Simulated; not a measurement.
Band offset of GaAs/InP (110) on Ge by the potential line-up, from a (110) superlattice of 7 layers of GaAs and 7 of InP (both in the zinc blende type), in-plane lattice that of Ge; the cell holds Ga7As7In7P7; the substrate's cell, relaxed on its own mesh, departs from cubic by 0.3 %. Offsets are the edge of InP less that of GaAs.

Methods: PBE (plane waves to 420 eV, PAW); HSE06 (plane waves to 420 eV, PAW). Geometries and values that name no level are of the first. Spin–orbit coupling is left out; PBE gaps are too small against experiment. Its k-point mesh 8×6×1, Fermi–Dirac width 0.01 eV. HSE06 ran on meshes of its own (5×4×5); its edges and gaps are taken over the mesh and over extra points off it, mostly where PBE has its edges.

| quantity (eV) | GaAs | InP |
|---|---|---|
| valence edge over the bulk's mean potential (HSE06) | 1.178 | 3.330 |
| conduction edge over the same (HSE06) | 2.142 | 4.565 |

In the superlattice the mean electrostatic potential energy in InP lies -2.274 eV against that in GaAs (PBE).

### Question
Work out the offsets and the type of alignment.

### Answer
Valence: 3.330 − (1.178) + (-2.274) = -0.12 eV. Conduction: 4.565 − (2.142) + (-2.274) = +0.15 eV. The junction is type I (straddling).
